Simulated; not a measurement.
# BaMg₂P₂ (space group P-3m1, No. 164; a cell from a computed database, its experimental status unchecked)

```
BaMg2P2
1.0
    4.34236     0.00000     0.00000
   -2.17118     3.76060     0.00000
    0.00000     0.00000     7.50040
Ba Mg P
1 2 2
Direct
  0.00000   0.00000   0.00000
  0.66667   0.33333   0.37597
  0.33333   0.66667   0.62403
  0.66667   0.33333   0.72656
  0.33333   0.66667   0.27344
```

All numbers come from an electronic-structure code, PBEsol, PAW, cutoff 420 eV, without spin-orbit coupling. Γ-centred 9×9×5 mesh, Fermi–Dirac width 0.05 eV.

| Property | Value |
|---|---|
| Volume per atom | 24.50 Å³ |
| Density | 3.36 g/cm³ |
| Band gap | 1.10 eV, indirect, Γ → M |
| Total energy | -2234.316 eV/atom (σ→0; compares only within this code and set-up) |

No phonon test of stability was made.
